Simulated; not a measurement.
## Worked sum: energy of one form of BaTiO3 over another

This concerns the energy of one form of BaTiO3 over another. The value is E(A) − E(B), in meV per atom.

A: BaTiO3 (R3m), 5 atoms in the cell; spin state with r2SCAN: run without spin.
```
BaTiO3
1.0
    2.83992     1.63963     2.33164
   -2.83992     1.63963     2.33164
    0.00000    -3.27926     2.33164
Ba Ti O
1 1 3
Direct
  0.99872   0.99872   0.99872
  0.48526   0.48526   0.48526
  0.51178   0.51178   0.02137
  0.51178   0.02137   0.51178
  0.02137   0.51178   0.51178
```

B: BaTiO3 (Amm2), 5 atoms in the cell; spin state with r2SCAN: run without spin.
```yaml
crystal:
  lattice:
    - [-3.96359, 0.00000, 0.00000]
    - [0.00000, 2.85778, 2.87398]
    - [0.00000, 2.85778, -2.87398]
  atoms:
    - { symbol: Ba, position: [0.00000, 0.00499, 0.99501] }
    - { symbol: Ti, position: [0.50000, 0.52053, 0.47947] }
    - { symbol: O, position: [0.50000, 0.97675, 0.50934] }
    - { symbol: O, position: [0.50000, 0.49066, 0.02325] }
    - { symbol: O, position: [0.00000, 0.48696, 0.51304] }
```

Method: PAW, neutral cells at 0 K with nuclei at rest, on structures from r2SCAN. The program runs with its default PAW set. Other levels take these structures. The lattices are those relaxed with r2SCAN, so at other levels the solids can be strained, which adds to the spread. A dispersion term (D3(BJ), or D4 for r2SCAN) was computed beside these levels and is taken off wherever the name lacks it. The runs are scalar-relativistic, without spin-orbit coupling.

Total energies of the cells in eV, at zero smearing width. They compare only within one column; the weights balance every element.

```json
[
 {"cell": "A: BaTiO3 (R3m)", "atoms": "5", "weight": "+1", "r2SCAN": "-10183.83749", "r2SCAN+D4": "-10184.23179"},
 {"cell": "B: BaTiO3 (Amm2)", "atoms": "5", "weight": "−1", "r2SCAN": "-10183.83525", "r2SCAN+D4": "-10184.22983"}
]
```

r2SCAN: (-10183.83749) − (-10183.83525) = -0.002 eV; dividing by 5 atoms leaves A lower by less than half a meV/atom, which rounds to 0 meV/atom.

r2SCAN+D4: (-10184.23179) − (-10184.22983) = -0.002 eV; dividing by 5 atoms again leaves A lower by less than half a meV/atom, which rounds to 0 meV/atom.
